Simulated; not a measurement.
Consider this model of liquid or glassy (it is in mid-quench) In24O39W. The frame is taken from the quench, at a set temperature of 1740 K (mean kinetic temperature of the ramp that ends there 1907 K), run with the CHGNet potential and a short-range wall. O atoms were pushed apart under 1.9 Å during the dynamics, to hinder bonds among them. The volume is set by the preparation, not predicted. It is a model cell: composition and starting density were chosen by hand, and all elements were melted together. Levels lie close to the Fermi energy in this frame, and no moments were tried. The stretch lasted under a few ps.

```yaml
crystal:
  lattice:
    - [9.67885, 0.00000, 0.00000]
    - [0.00000, 9.67885, 0.00000]
    - [0.00000, 0.00000, 9.67885]
  atoms:
    - { symbol: In, position: [0.97307, 0.12487, 0.64983] }
    - { symbol: In, position: [0.27474, 0.15152, 0.35087] }
    - { symbol: In, position: [0.91258, 0.17329, 0.31215] }
    - { symbol: In, position: [0.54358, 0.84653, 0.75995] }
    - { symbol: In, position: [0.55768, 0.29551, 0.24276] }
    - { symbol: In, position: [0.56860, 0.64352, 0.41834] }
    - { symbol: In, position: [0.78811, 0.41555, 0.57067] }
    - { symbol: In, position: [0.19351, 0.21480, 0.02976] }
    - { symbol: In, position: [0.24191, 0.56814, 0.87841] }
    - { symbol: In, position: [0.60145, 0.08051, 0.53253] }
    - { symbol: In, position: [0.80771, 0.97804, 0.92998] }
    - { symbol: In, position: [0.37904, 0.55914, 0.18189] }
    - { symbol: In, position: [0.84876, 0.80008, 0.38919] }
    - { symbol: In, position: [0.51232, 0.17980, 0.93059] }
    - { symbol: In, position: [0.12860, 0.53885, 0.48157] }
    - { symbol: In, position: [0.60139, 0.52028, 0.80150] }
    - { symbol: In, position: [0.02802, 0.54317, 0.15645] }
    - { symbol: In, position: [0.92286, 0.68000, 0.76568] }
    - { symbol: In, position: [0.71182, 0.70459, 0.07889] }
    - { symbol: In, position: [0.08733, 0.87151, 0.17014] }
    - { symbol: In, position: [0.18207, 0.87932, 0.83964] }
    - { symbol: In, position: [0.33375, 0.28533, 0.67185] }
    - { symbol: In, position: [0.26175, 0.81134, 0.49195] }
    - { symbol: In, position: [0.47540, 0.90431, 0.15733] }
    - { symbol: O, position: [0.82598, 0.63273, 0.24305] }
    - { symbol: O, position: [0.09343, 0.10744, 0.20031] }
    - { symbol: O, position: [0.33916, 0.31211, 0.17663] }
    - { symbol: O, position: [0.22166, 0.46430, 0.67260] }
    - { symbol: O, position: [0.73334, 0.19463, 0.98951] }
    - { symbol: O, position: [0.68905, 0.88967, 0.55810] }
    - { symbol: O, position: [0.96024, 0.21411, 0.84954] }
    - { symbol: O, position: [0.90360, 0.35554, 0.15272] }
    - { symbol: O, position: [0.30598, 0.13900, 0.85189] }
    - { symbol: O, position: [0.93595, 0.63014, 0.99446] }
    - { symbol: O, position: [0.21290, 0.69961, 0.08787] }
    - { symbol: O, position: [0.75097, 0.18676, 0.68141] }
    - { symbol: O, position: [0.33828, 0.94908, 0.31304] }
    - { symbol: O, position: [0.43507, 0.64190, 0.79430] }
    - { symbol: O, position: [0.60392, 0.52371, 0.58422] }
    - { symbol: O, position: [0.16038, 0.19044, 0.56037] }
    - { symbol: O, position: [0.86409, 0.62720, 0.56007] }
    - { symbol: O, position: [0.42481, 0.22567, 0.50169] }
    - { symbol: O, position: [0.92691, 0.28496, 0.47423] }
    - { symbol: O, position: [0.68568, 0.48764, 0.00986] }
    - { symbol: O, position: [0.15321, 0.41829, 0.31012] }
    - { symbol: O, position: [0.32922, 0.64953, 0.36550] }
    - { symbol: O, position: [0.13803, 0.39234, 0.96410] }
    - { symbol: O, position: [0.86036, 0.86595, 0.13140] }
    - { symbol: O, position: [0.57936, 0.49038, 0.24925] }
    - { symbol: O, position: [0.60059, 0.98345, 0.88644] }
    - { symbol: O, position: [0.54695, 0.11520, 0.12660] }
    - { symbol: O, position: [0.59407, 0.82834, 0.33000] }
    - { symbol: O, position: [0.70803, 0.73463, 0.85354] }
    - { symbol: O, position: [0.50794, 0.71981, 0.05503] }
    - { symbol: O, position: [0.45785, 0.37260, 0.86134] }
    - { symbol: O, position: [0.94726, 0.99406, 0.40072] }
    - { symbol: O, position: [0.08797, 0.75600, 0.38442] }
    - { symbol: O, position: [0.31778, 0.91623, 0.66370] }
    - { symbol: O, position: [0.27012, 0.94121, 0.02249] }
    - { symbol: O, position: [0.93196, 0.93956, 0.75596] }
    - { symbol: O, position: [0.83762, 0.43616, 0.78324] }
    - { symbol: O, position: [0.14305, 0.72810, 0.69044] }
    - { symbol: O, position: [0.70629, 0.15999, 0.36883] }
    - { symbol: W, position: [0.85650, 0.34752, 0.95907] }
```

Calculation: PBE, scalar-relativistic without spin-orbit coupling (plane waves to 420 eV, PAW). Sampling: the zone centre alone; Fermi-Dirac width 0.1 eV; no spin polarisation. One k-point is coarse where levels lie close to the Fermi energy, as here: forces can move by some tenths of an eV/Å on a denser mesh.

Question: What static pressure (without the ions' kinetic part) does the frame have on this sampling and cutoff?

Answer: 15.3 kbar

Question: Which atoms bear the largest forces, and how large is the r.m.s. force component?

Answer: In4 (4.77 eV/Å along [-0.41, -0.67, -0.62]), O43 (4.21 eV/Å along [0.11, 0.67, 0.73]), O47 (4.13 eV/Å along [-0.40, 0.91, -0.08]), In5 (3.75 eV/Å along [0.22, -0.96, 0.17]), O42 (3.62 eV/Å along [0.69, -0.35, -0.63]), O29 (3.56 eV/Å along [0.67, 0.72, -0.17]), O44 (3.53 eV/Å along [0.51, -0.72, -0.46]), In3 (3.26 eV/Å along [-0.08, -0.01, -1.00]). The r.m.s. component is 1.32 eV/Å.
